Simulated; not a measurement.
The parent structure is HgSe in the zinc blende structure (space group F-43m, No. 216; a = 6.063 Å).

Structures relaxed with LDA, PAW, 420 eV (without spin-orbit coupling).

Base:

Simulated powder pattern, Cu Kα1, λ = 1.54056 Å (kinematic, ideal powder, no thermal factors, no anomalous dispersion; the 10 strongest lines at most, above 2 %, up to 2θ = 90°):

```csv
2θ (°),I/Imax (%),hkl
25.42,100,(111)
29.44,16,(200)
42.12,67,(220)
49.84,50,(311)
52.22,4.7,(222)
61.09,11,(400)
67.25,20,(331)
69.25,6.3,(420)
76.98,24,(422)
82.62,16,(333)
```

After one change:

Simulated powder pattern, Cu Kα1, λ = 1.54056 Å (kinematic, ideal powder, no thermal factors, no anomalous dispersion; the 10 strongest lines at most, above 2 %, up to 2θ = 90°):

| 2θ (°) | I/Imax (%) |
|---|---|
| 24.67 | 100 |
| 28.56 | 16 |
| 40.84 | 68 |
| 48.30 | 50 |
| 59.13 | 12 |
| 65.05 | 21 |
| 66.96 | 6.4 |
| 74.35 | 24 |
| 79.72 | 16 |
| 88.49 | 8.0 |

**Question.** Name the change that was made.
(A) isotropic strain −3.00 %
(B) isotropic strain −1.00 %
(C) isotropic strain +2.50 %
(D) isotropic strain +3.00 %

**Answer.** D, isotropic strain +3.00 %. Its volume per atom is 30.44 Å³ against 27.86 Å³, and its space group is F-43m (No. 216).

Stability against distortions was not tested. The final runs are not spin-polarised.
